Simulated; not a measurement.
Base system: WSi2 (space group I4/mmm, No. 139; a = 3.2292 Å, c = 7.8672 Å). Axes: x, y, z lie along a, b, c of the conventional cell.

The values are results of DFT with PBE, PAW potentials and a 420 eV plane-wave cutoff, scalar-relativistic without spin-orbit coupling, not measurements.

Base values:

Pressure: 0.0 GPa
Shortest interatomic distance: 2.603 Å
Band gap: zero

The change: uniaxial strain ε_yy = −4.14 %, all other strain components held at zero, atoms relaxed at fixed cell.

Question: Estimate the effect on the pressure.

Answer: The pressure (mean of the normal stresses, compression positive) goes from zero to 9.9 GPa.

Question: What happens to the energy relative to the base?

Answer: The energy rises by 33 meV/atom.

Question: What does the calculation give for the shortest interatomic distance after the change?

Answer: The shortest interatomic distance drops by 0.0124 Å (2.603 Å → 2.590 Å).

Question: What happens to the band gap?

Answer: The band gap stays zero.

Without a gap, meshes like the base's 20×20×20 leave anisotropic stresses uncertain by several tenths of a GPa, and small strain energies with them. No phonon test of stability was made. All final runs are without spin polarisation.
